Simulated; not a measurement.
The parent structure is Ta in the bcc (W type) structure (space group Im-3m, No. 229; a = 3.305 Å).

The other end (x = 1) is Hf in the bcc (W type) structure (space group Im-3m, No. 229; a model cell): 22.16 Å³/atom, gap zero; this end may not be an ambient phase.

Level of theory: r2SCAN (PAW, no spin-orbit coupling).

Base values:

The shortest interatomic distance comes out as 286.2 pm.

One thing is altered: Hf replaces 25.0 % of the Ta, ordered in a cell of 4 atoms (starting symmetry P4/mmm) and fully relaxed.

Starting cell:

```xyz
4
Lattice="0.0000 -3.3665 0.0000 0.0000 0.0000 -3.3665 6.7329 0.0000 0.0000" Properties=species:S:1:pos:R:3 pbc="T T T"
Ta     0.0000     0.0000     0.0000
Hf     5.0497    -1.6832    -1.6832
Ta     3.3665     0.0000     0.0000
Ta     1.6832    -1.6832    -1.6832
```

Q: What does the calculation give for the mixing energy after the change?

A: The mixing energy is +0.03 eV/atom (to 0.01 eV only: unlike meshes or grids).

Q: How does this affect the shortest interatomic distance?

A: The shortest interatomic distance falls by 3.4 pm, from 286.2 pm to 282.8 pm.

These are small ordered cells, not random alloys; other orderings at the same x differ. No phonon test of stability was made. The final runs are not spin-polarised. An odd electron count without spin: HfTa3. This is not the structure that Hf has at room temperature and ambient pressure.
